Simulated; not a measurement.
Start of a relaxation of fcc Rh (1 1 1) on zinc-blende CdTe (1 1 1) (film strained to the substrate, started from cuts of the bulks and a machine-learned relaxation; slabs Cd4Te4 and Rh15, which can lie off the formulas), prepared with a machine-learned potential:

```xyz
23
Lattice="4.6810 0.0000 -0.0233 -2.3405 4.0539 0.0102 1.0374 -1.3599 25.9197" Properties=species:S:1:pos:R:3 pbc="T T T"
Cd     0.7391     2.1237     1.0786
Cd     2.9454     0.9702     5.1178
Cd     0.6148    -0.3770     8.9921
Cd     0.9300     2.1136    13.0095
Te     3.0722     0.7886     2.2833
Te    -1.7270     3.6699     6.1075
Te     0.6221     2.3239     9.9511
Te     3.2784     0.7627    13.5229
Rh     4.0933    -0.6322    15.7323
Rh     1.7224     0.7449    15.7552
Rh    -0.5763     2.1082    15.7613
Rh     3.3203     0.7339    17.9548
Rh     0.9800     2.0880    18.0070
Rh     0.9770    -0.6190    17.9981
Rh     2.5551     2.0698    20.2186
Rh     2.5520    -0.6131    20.2170
Rh     0.2146     0.7279    20.2275
Rh     4.1270    -0.6229    22.4340
Rh     1.7869     0.7248    22.4832
Rh    -0.5565     2.0772    22.4637
Rh     3.3885     0.7222    24.6569
Rh     1.0030     2.1157    24.6526
Rh     0.9901    -0.6450    24.6640
```

Method: PBE (plane waves to 420 eV, PAW). No spin–orbit coupling; the runs are not spin-polarised. Its k-point mesh 8×8×1, Fermi–Dirac width 0.05 eV.

Held fixed: cell quantities a, b, gamma; free forces relaxed under 0.04 eV/Å.

### Question
What does it relax into, and how much energy is released?

### Answer
The energy falls by 0.209 eV, and the end has space group P1.

```xyz
23
Lattice="4.6810 0.0000 -0.0348 -2.3405 4.0539 0.0201 0.9739 -1.3334 25.9779" Properties=species:S:1:pos:R:3 pbc="T T T"
Cd     0.7567     2.1346     1.1212
Cd     3.1283     0.7923     5.0129
Cd     0.8140    -0.5715     8.8514
Cd     0.8311     2.1526    12.7107
Te     3.1057     0.7831     2.1589
Te    -1.5456     3.4936     6.0349
Te     0.8207     2.1318     9.8536
Te     3.1791     0.7991    13.7061
Rh     3.9897    -0.5585    15.8862
Rh     1.6237     0.7996    15.9066
Rh    -0.6979     2.1684    15.9232
Rh     3.2141     0.8022    18.1002
Rh     0.8738     2.1538    18.1170
Rh     0.8738    -0.5488    18.1107
Rh     2.4521     2.1499    20.3090
Rh     2.4491    -0.5492    20.3082
Rh     0.1134     0.8015    20.3260
Rh     4.0292    -0.5521    22.4863
Rh     1.6894     0.7996    22.5336
Rh    -0.6518     2.1503    22.5308
Rh     3.2811     0.7984    24.6921
Rh     0.9162     2.1632    24.7071
Rh     0.9164    -0.5668    24.7058
```
